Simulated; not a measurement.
Consider interstitial H in LaNbO4 (I4_1/a), charge state +1. This is the tetragonal high-temperature phase; at 500 K the real compound is monoclinic, so rates at that temperature are for the tetragonal lattice held fixed. These are PBE, PAW (plane waves to 420 eV) values and carry that method's errors.

Cell of 96 host sites held at the relaxed PBE lattice; the Γ point alone; Fermi-Dirac width 0.01 eV, spin-restricted; finite-size errors left in. Energies are static. Spin-orbit coupling is left out. The charge state is imposed; whether it is stable for some Fermi level was not computed. Sites that were not tried may lie lower.

The step: several atoms move together, H the farthest; the atom moves 2.13 Å along (-0.13, -0.05, 0.17) of the unit cell; the moving atom starts with neighbours O at 1.00, O at 1.80 Å and ends with O at 0.98, O at 2.11 Å. On the band's own sampling the forward barrier is 0.43 eV. Harmonic modes of the moving H atom alone, all others held, come from finite differences of 0.015 Å. The saddle point's order was not checked.

Question: Give the atom's modes at both geometries.

Answer: start 17.7, 32.0, 93.6 THz; saddle point 23.7i, 34.3 and 46.7 THz.

Question: What attempt frequency and zero-point change of the barrier follow from these modes alone, and what classical rate at 500 K?

Answer: ν = (17.7 × 32.0 × 93.6) / (34.3 × 46.7) ≈ 33 THz. The zero-point energy changes the barrier by h/2 × (81.1 − 143.3) THz = -0.129 eV. The classical rate is ν exp(−0.43/0.0431) ≈ 2e9 s⁻¹. One atom's modes give a rough prefactor, not that of the whole cell.
